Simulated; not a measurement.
# (Si,Sn): SnSi7

A 64-atom cell of (Si,Sn) started in the diamond structure, site fractions Si 0.875, Sn 0.125, short-range order -0.07 among the nearest mixed sites of the first mixed sublattice (0 is random, a negative value favours unlike neighbours), space group P1 at the end.

The mixing enthalpy is taken against the end members in the diamond type, relaxed in the same cell and mesh.

All values below come from PBE (plane waves to 420 eV, PAW). No spin–orbit coupling. Its k-point mesh 2×2×2 shifted by 0.5, 0.5, 0.5, Fermi–Dirac width 0.01 eV.

The volume per atom comes out as 22.07 Å³ and the Si–Si bonds (within 1.22 times the sum of covalent radii) is 2.385 Å on average, from 2.334 to 2.448 (97). The Si–Sn bonds (within 1.22 times the sum of covalent radii) comes out as 2.575 Å on average, from 2.533 to 2.608 (30) and the Sn–Sn bonds (within 1.22 times the sum of covalent radii) comes out as 2.750 Å on average, from 2.750 to 2.750 (1). The mixing enthalpy per site of the mixed sublattice is 65 meV, the departure of the mean lattice parameter from Vegard's line is under 0.15 %, inside the noise of the relaxations and the PBE gap over the mesh and listed points off it is 0.46 eV.

```yaml
crystal:
  lattice:
    - [11.22143, -0.00501, 0.00198]
    - [-0.00501, 11.21980, 0.00301]
    - [0.00198, 0.00301, 11.21854]
  atoms:
    - { symbol: Si, position: [0.50138, 0.99700, 0.00652] }
    - { symbol: Si, position: [0.74882, 0.25218, 0.00001] }
    - { symbol: Si, position: [0.74758, 0.99536, 0.25122] }
    - { symbol: Si, position: [0.98733, 0.00739, 0.00724] }
    - { symbol: Si, position: [0.24093, 0.24297, 0.99452] }
    - { symbol: Si, position: [0.50916, 0.51047, 0.99256] }
    - { symbol: Si, position: [0.75156, 0.75179, 0.00012] }
    - { symbol: Si, position: [0.25509, 0.99848, 0.24803] }
    - { symbol: Si, position: [0.50787, 0.23680, 0.25630] }
    - { symbol: Si, position: [0.74095, 0.49247, 0.23751] }
    - { symbol: Si, position: [0.50224, 0.99656, 0.49523] }
    - { symbol: Si, position: [0.75401, 0.24596, 0.50085] }
    - { symbol: Si, position: [0.74335, 0.00744, 0.75984] }
    - { symbol: Si, position: [0.99966, 0.50125, 0.99856] }
    - { symbol: Si, position: [0.26203, 0.73873, 0.01064] }
    - { symbol: Sn, position: [0.99973, 0.25380, 0.25015] }
    - { symbol: Si, position: [0.24065, 0.51141, 0.25748] }
    - { symbol: Si, position: [0.49977, 0.75207, 0.24747] }
    - { symbol: Si, position: [0.00638, 0.00665, 0.48962] }
    - { symbol: Si, position: [0.24946, 0.25163, 0.49620] }
    - { symbol: Sn, position: [0.49839, 0.50029, 0.49727] }
    - { symbol: Si, position: [0.73341, 0.75211, 0.49959] }
    - { symbol: Sn, position: [0.25566, 0.00541, 0.73898] }
    - { symbol: Sn, position: [0.50223, 0.25268, 0.75274] }
    - { symbol: Si, position: [0.75511, 0.50162, 0.75129] }
    - { symbol: Si, position: [0.00771, 0.76083, 0.24078] }
    - { symbol: Si, position: [0.00783, 0.49260, 0.51203] }
    - { symbol: Si, position: [0.24862, 0.75185, 0.49849] }
    - { symbol: Si, position: [0.99568, 0.25154, 0.74962] }
    - { symbol: Si, position: [0.24749, 0.50052, 0.75423] }
    - { symbol: Si, position: [0.50149, 0.75131, 0.75250] }
    - { symbol: Si, position: [0.99847, 0.72970, 0.74956] }
    - { symbol: Si, position: [0.62830, 0.12085, 0.12576] }
    - { symbol: Si, position: [0.86833, 0.38189, 0.11371] }
    - { symbol: Si, position: [0.86777, 0.11691, 0.37809] }
    - { symbol: Si, position: [0.12908, 0.11639, 0.12020] }
    - { symbol: Sn, position: [0.37525, 0.37631, 0.12695] }
    - { symbol: Si, position: [0.62397, 0.62964, 0.12329] }
    - { symbol: Si, position: [0.87191, 0.87797, 0.12607] }
    - { symbol: Si, position: [0.37570, 0.12204, 0.37701] }
    - { symbol: Si, position: [0.63389, 0.36237, 0.36833] }
    - { symbol: Sn, position: [0.87543, 0.62258, 0.37280] }
    - { symbol: Si, position: [0.62986, 0.11806, 0.61807] }
    - { symbol: Si, position: [0.87398, 0.37353, 0.62746] }
    - { symbol: Si, position: [0.87137, 0.13055, 0.87707] }
    - { symbol: Si, position: [0.12407, 0.62502, 0.12479] }
    - { symbol: Si, position: [0.37895, 0.87326, 0.12741] }
    - { symbol: Si, position: [0.13271, 0.38379, 0.38412] }
    - { symbol: Si, position: [0.36710, 0.63752, 0.36643] }
    - { symbol: Si, position: [0.61983, 0.87429, 0.37052] }
    - { symbol: Si, position: [0.11619, 0.13785, 0.61283] }
    - { symbol: Si, position: [0.35765, 0.37446, 0.62687] }
    - { symbol: Si, position: [0.62952, 0.62995, 0.63615] }
    - { symbol: Sn, position: [0.87604, 0.87669, 0.62645] }
    - { symbol: Si, position: [0.37770, 0.12303, 0.89112] }
    - { symbol: Si, position: [0.63609, 0.38572, 0.88028] }
    - { symbol: Si, position: [0.87448, 0.62145, 0.87693] }
    - { symbol: Si, position: [0.12945, 0.87916, 0.37179] }
    - { symbol: Si, position: [0.12918, 0.62184, 0.62694] }
    - { symbol: Si, position: [0.38643, 0.86578, 0.61433] }
    - { symbol: Si, position: [0.12096, 0.37408, 0.87397] }
    - { symbol: Si, position: [0.37805, 0.62473, 0.87304] }
    - { symbol: Si, position: [0.62265, 0.87675, 0.87877] }
    - { symbol: Sn, position: [0.11808, 0.86467, 0.88531] }
```
